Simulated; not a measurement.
Take CsPbBr3 in the cubic perovskite structure (space group Pm-3m, No. 221; a = 6.0028 Å) as the base. Axes: x, y, z lie along the cube axes.

Calculations: PBE (PAW, no spin-orbit coupling).

Before the change:

The valley order is R along ⟨111⟩ 1.78 eV.

One thing is altered: compressive biaxial strain of 1.00 % in the plane normal to [111], as in epitaxy on a mismatched substrate; the out-of-plane cell vector and the atoms relax.

Task: Predict the new out-of-plane strain and valley order.

Result: The out-of-plane strain comes out as +1.30 %; the valley order (the lowest conduction-band minima on the path, energy above the VBM, named in the base's zone) becomes R along [111] 1.74 eV; M along [110] 2.23 eV (base: R along ⟨111⟩ 1.78 eV).

Spin-orbit coupling, missing from the scalar runs, can matter with Pb. The levels and masses belong to the bands next to the band gap. Stability against distortions was not tested. Many cubic perovskites are stable only at high temperature; tilts and polar distortions were not tested. This is not the structure that CsPbBr3 has at room temperature and ambient pressure.
